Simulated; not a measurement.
Ga_Nb in ferroelectric LiNbO3: one set of geometries, relaxed with PBE, evaluated (PAW, plane waves to 420 eV, 500 eV under r2SCAN) with PBE, r2SCAN.

Cell and caveats: 120-site cell; 2×2×2 Γ-centred k-points; start: the Nb site; charged states image-corrected; not converged in cell size; flagged in the runs: a host whose relaxation on this sampling wasn't shown to rest, a strain field that reaches the edge of the cell.

```json
[
 {"quantity": "host gap (eV)", "PBE": "3.53", "r2SCAN": "(withheld)"},
 {"quantity": "ε(0/−1) above the VBM (eV)", "PBE": "0.30", "r2SCAN": "(withheld)"},
 {"quantity": "ε(−1/−2) above the VBM (eV)", "PBE": "0.30", "r2SCAN": "(withheld)"},
 {"quantity": "neutral formation energy against alpha gallium, bcc Nb (eV)", "PBE": "7.83", "r2SCAN": "(withheld)"},
 {"quantity": "largest moment on one atom at charge 0 (μB)", "PBE": "0.46", "r2SCAN": "(withheld)"},
 {"quantity": "largest moment on one atom at charge −1 (μB)", "PBE": "0.50", "r2SCAN": "(withheld)"}
]
```

Task: Given the lower rungs, what does r2SCAN give?

Result: 
- host gap (eV), r2SCAN: 3.94
- ε(0/−1) above the VBM (eV), r2SCAN: 0.54
- ε(−1/−2) above the VBM (eV), r2SCAN: 0.57
- neutral formation energy against alpha gallium, bcc Nb (eV), r2SCAN: 8.18
- largest moment on one atom at charge 0 (μB), r2SCAN: 0.53
- largest moment on one atom at charge −1 (μB), r2SCAN: 0.64

The program is a quantum-chemistry and plane-wave code.
